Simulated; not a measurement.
## Evanescent states of BN (P6_3mc, wurtzite, 4 atoms a cell, 6.0 Å³ an atom, -5 GPa at this level) along the normal of (001)

Level of theory: r2SCAN (plane waves, PAW).

The gap is the functional's own. No spin-orbit coupling. Mid-gap values are interpolated on the energy grid.

Energies count from the valence-band top; κ is the least over a 18×18 mesh across the current.

```tsv
E (eV)	κ (1/Å)	where
0.13	0.154	Γ
0.39	0.195	Γ
0.65	0.226	Γ
0.91	0.253	Γ
1.17	0.275	Γ
1.43	0.295	Γ
1.69	…	Γ
1.95	…	Γ
2.21	…	Γ
2.47	…	Γ
2.73	…	Γ
2.99	…	Γ
3.25	…	Γ
3.51	…	Γ
3.77	…	off Γ
4.03	…	off Γ
4.29	…	off Γ
4.55	0.295	off Γ
4.81	0.263	off Γ
5.07	0.226	off Γ
5.33	0.180	off Γ
5.59	0.113	off Γ
```

Problem. What belongs in the gaps?

Solution. 
- 1.69, κ (1/Å): 0.312
- 1.95, κ (1/Å): 0.327
- 2.21, κ (1/Å): 0.340
- 2.47, κ (1/Å): 0.352
- 2.73, κ (1/Å): 0.362
- 2.99, κ (1/Å): 0.371
- 3.25, κ (1/Å): 0.379
- 3.51, κ (1/Å): 0.386
- 3.77, κ (1/Å): 0.368
- 4.03, κ (1/Å): 0.346
- 4.29, κ (1/Å): 0.322
